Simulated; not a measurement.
Base system: TiC in the rock salt structure (space group Fm-3m, No. 225; a = 4.293 Å; relaxed with 0.1 eV smearing).

Calculations: unnamed code, PBEsol, PAW, cutoff 420 eV, without spin-orbit coupling.

Before the change:

* **Pressure**: 0.0 GPa
* **Band gap**: zero

The change: an isotropic linear strain of +1.33 %, atoms relaxed at fixed cell.

Question: Predict the new energy relative to the base.

Answer: The energy increases by 13 meV/atom.

Question: What happens to the pressure?

Answer: The pressure goes from zero to -9.8 GPa.

Question: Estimate the effect on the band gap.

Answer: The band gap stays zero.

Relaxations keep the symmetry of their start, so a distortion to a lower symmetry or another phase is not found. No spin polarisation for TiC.
